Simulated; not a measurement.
```yaml
crystal:
  lattice:
    - [4.00175, 0.00000, 0.00000]
    - [-2.00088, 3.46562, 0.00000]
    - [0.00000, 0.00000, 6.54974]
  atoms:
    - { symbol: Ge, position: [0.66667, 0.33333, 0.06237] }
    - { symbol: Ge, position: [0.33333, 0.66667, 0.93763] }
    - { symbol: Ge, position: [0.33333, 0.66667, 0.56237] }
    - { symbol: Ge, position: [0.66667, 0.33333, 0.43763] }
```

Calculation: PBEsol, rigid bands (plane waves, PAW, scalar-relativistic). Condition of this run: uniaxial stress zz = 1 GPa (compression positive) (the target of the relaxation). Geometry: cell and atoms relaxed with PBEsol, then loaded as said.

Problem. Is this a good metal at this level?

Solution. No. No gap is resolved, and few carriers conduct, as in a semimetal or a zero-gap semiconductor. N(E_F) = 0.094 states/eV a cell at 300 K and the Drude plasma energy along the best axis is 0.94 eV, several times under that of a simple or noble metal.

Spin-orbit coupling is left out; it can open or close a small gap.
